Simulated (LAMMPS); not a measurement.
LAMMPS input (classical MD, pair style eam, the elements' _u3.eam files (universal-3 set of Foiles, Baskes and Daw)):

```
units metal
atom_style atomic
atom_modify map array
boundary p p p
read_data cell.data
pair_style eam
pair_coeff 1 1 Cu_u3.eam
pair_coeff 2 2 Ag_u3.eam
pair_coeff 3 3 Au_u3.eam
pair_coeff 4 4 Ni_u3.eam
pair_coeff 5 5 Pd_u3.eam
pair_coeff 6 6 Pt_u3.eam
mass 1 63.5460
mass 2 107.8682
mass 3 196.9666
mass 4 58.6934
mass 5 106.4200
mass 6 195.0840
neighbor 1.5 bin
neigh_modify every 1 delay 0 check yes one 6000 page 200000
timestep 0.002
compute xu all property/atom xu yu zu
thermo_style custom step temp pe etotal enthalpy press vol lx ly lz
thermo_modify norm no flush no
thermo 1000
fix br all box/relax aniso 0 vmax 0.001
min_style cg
minimize 0 0.0001 3000 15000
unfix br
velocity all create 844.5 5266070 dist gaussian mom yes
fix md0 all npt temp 844.5 2702.4 0.1 iso 30000 30000 1.0 drag 2.0
run 1500
unfix md0
fix md0 all npt temp 2702.4 2702.4 0.1 iso 30000 30000 1.0 drag 2.0
run 1000
unfix md0
fix md0 all npt temp 2702.4 2702.4 0.1 iso 30000 30000 1.0
run 3000
unfix md0
fix md0 all nvt temp 2702.4 1600 0.1
run 2000
unfix md0
fix md0 all npt temp 1600 1600 0.1 iso 0 0 1.0 drag 1.0
run 5000
unfix md0
fix md0 all npt temp 1600 1600 0.1 iso 0 0 1.0
run 15000
unfix md0
change_box all x final 0 41.20518 y final 0 41.20354 z final 0 41.20425 remap units box
fix md0 all nvt temp 1600 1600 0.1
run 1500
unfix md0
fix vis all ave/time 2 1 2 c_thermo_press[*] file press.txt
fix md0 all nvt temp 1600 1600 1.0
run 30000
unfix md0
unfix vis
fix md0 all nve
run 4000
unfix md0
```

The data file holds a crystal, Au (fcc) with 50 % of Au sites Pt, 4000 atoms. The run heats it to 2702 K under pressure to melt it, cools it to 1600 K within a few picoseconds and then samples it at 1600 K and 0 GPa.

Question: What does the simulation give for the state found, the enthalpy per atom, the first peak of g(r), Au-Pt, the coordination number of Au by Pt?

Answer: state found: liquid; enthalpy per atom: -4.2466 ± 0.0005 eV; first peak of g(r), Au-Pt: 2.75 Å, height 2.4; coordination number of Au by Pt: 6.37 (counted to 3.86 Å).

Caution: a run this short can hold a crystal over, or a liquid under, the potential's melting point.
